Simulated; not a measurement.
Cs2AgAuCl6: pressure series

Take Cs$_{2}$AgAuCl$_{6}$ (space group I4/mmm, No. 139; a = 7.1988 Å, c = 10.9735 Å) as the base.

Cell and atoms are relaxed at each pressure.

Computed with r2SCAN+rVV10/PAW, scalar-relativistic without spin-orbit coupling.

Notes on the quantities. band gap: an upper bound: an edge found on the path is not a true extremum; the base alone.

| change | band gap | density | shortest interatomic distance |
|---|---|---|---|
| base | 0.48 eV | 4.57 g/cm³ | 2.344 Å |
| pressure −2 GPa | 0.98 eV | 3.95 g/cm³ | 2.340 Å |
| pressure 3 GPa | zero | 5.03 g/cm³ | 2.345 Å |
| pressure 7 GPa | zero | 5.50 g/cm³ | 2.414 Å |
| pressure 15 GPa | zero | 6.01 g/cm³ | 2.382 Å |
| pressure 30 GPa | zero | 6.70 g/cm³ | 2.292 Å |
| pressure 50 GPa | zero | 7.39 g/cm³ | 2.214 Å |
| pressure 75 GPa | zero | 8.07 g/cm³ | 2.147 Å |
| pressure 100 GPa | zero | 8.64 g/cm³ | 2.098 Å |

The mesh was chosen for an insulator and is coarse for the gapless case. With Au present, leaving out spin-orbit coupling can change the band edges. Load acts through the strain it causes; cell and atoms are relaxed under it. Whether these cells are dynamically stable was not tested. Competing high-pressure phases were not computed. No Hubbard U is applied, and correlation can decide whether such a compound is a metal. All final runs are without spin polarisation. Gaps under 0.05 eV, about the width of the smearing, are given as zero. A zero or small gap of Cs2AgAuCl6 under pressure 3 GPa can be the functional's error rather than a property of the material.
